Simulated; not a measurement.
For BaSi2 (P-3m1, No. 164; start mp-7655; the trigonal high-pressure form, not the orthorhombic phase stable at ambient pressure), LDA (plane waves, PAW) gives:

- lattice constant a: 4.005 Å
- lattice parameter c: 5.155 Å
- enthalpy of formation: -0.457 eV/atom

Problem. What does PBE-D3(BJ) (plane waves, PAW) give for the same quantities?

Solution. 
- lattice constant a: 4.024 Å (increases by 0.5 %)
- lattice parameter c: 5.246 Å (increases by 1.8 %)
- formation enthalpy: -0.425 eV/atom (moves by +0.032 eV/atom)

Changes are worked out from the printed values.

Unless a cell is named, each level is at its own relaxed cell (LDA 23.88, PBE-D3(BJ) 24.53 Å³/atom).

Caveats: the relaxation could not lower the start's symmetry, so the cell can be a saddle point above a distorted one (LDA, PBE-D3(BJ)). The program's density-functional and Hartree–Fock values are scalar-relativistic unless marked +SOC, with PAW data made under PBE.

A start named mp-… is a Materials Project structure.
